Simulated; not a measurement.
**V_C+N_C+N_C in diamond**

All values below come from PBE, PAW (plane waves to 420 eV). Cell: 64 sites, 2×2×2; final energies on a 2×2×2 shifted mesh. Sites at the start: the C site; C 1.55 Å away; C 1.55 Å away. Energies of charged states are corrected for periodic images (point charge plus alignment at distant sites). Dielectric constants: PBE linear response of the host. Host gap at this level: 4.13 eV. These values are not converged in cell size to better than tenths of an eV. The semilocal functional narrows the gap, so deep levels can fall outside it. Spin–orbit coupling is left out. Each state is the lowest found from its start.

Formation energies E_f are given with the Fermi level at the valence-band maximum. Chemical conditions: host crystal and elements as references (Δμ(C) = 0.14 eV, Δμ(N) = 0.00 eV; N taken from its element, since no compound that bounds it was computed at this level; only phases computed here count, gases as isolated molecules at 0 K). Reference phases: C: graphite, N: N2 molecule in a box.

```
charge                 moment (μB)  point group  largest move off a lattice site (Å)  image correction with alignment (eV)  E_f, host crystal and elements as references (eV)  above the lowest spin state (eV)
------  --------------------------  -----------  -----------------------------------  ------------------------------------  -------------------------------------------------  --------------------------------
+1†                            1.0            –                                 0.16                                 -0.05                                                  –                              0.00
+1†                            1.0            –                                 0.16                                 -0.05                                                  –                              0.00
0       0 in all, 0.23 on one atom          C2v                                 0.12                                  0.00                                               5.53                              0.00
0               not spin-polarised          C2v                                 0.13                                  0.00                                               5.56                              0.03
−1                             1.0          C2v                                 0.13                                  0.74                                               7.89                              0.00
−1                             1.0          C2v                                 0.13                                  0.74                                               7.89                              0.00
```

† Not settled in this cell, so no level is given: charge +1: a large or scattered potential alignment.

Point groups are those of the whole cell at tolerances of 0.03 and 0.1 Å ("near" where only the looser one holds); none is given for unsettled states.

Starting moments that weren't kept: charge +1 began with 3 μB and ended with 1.0; charge 0 began with 2 μB and ended with 0.0; charge −1 began with 3 μB and ended with 1.0.

Transition levels above the valence-band maximum: ε(0/−1) = 2.36 eV. With a charge missing or unsettled, these needn't be thermodynamic levels.

Flagged in the runs: a doubtful potential alignment.

All states together cost very roughly 40 core-minutes.
